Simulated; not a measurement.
Take Lu in the hcp (Mg type) structure (space group P6_3/mmc, No. 194; a = 3.4432 Å, c = 5.3669 Å; relaxed with 0.1 eV smearing) as the base. Axes: x lies along a and z along c of the hexagonal cell.

The values are results of DFT with PBEsol, PAW potentials and a 420 eV plane-wave cutoff, no spin-orbit coupling, not measurements.

The change: the cell is stretched by 2.50 % along z with no lateral relaxation, atoms relaxed at fixed cell.

Q: Predict the stress tensor and what it implies for the stiffness.

A: Stress of the strained cell less that of the base (GPa, compression positive):
```
   -0.6     0.0     0.0
    0.0    -0.6     0.0
    0.0     0.0    -2.3
```

Then −Δσ_ii/ε with ε = 0.0250 gives secant stiffness values (nonlinear terms included at this strain): C33 ≈ 92 GPa, C13 ≈ 22 GPa and C23 ≈ 22 GPa.

As a check, the harmonic strain energy −½ V₀ Δσ:ε is 4.9 meV/atom; the computed energy rise is 5.0 meV/atom.

No phonon test of stability was made.
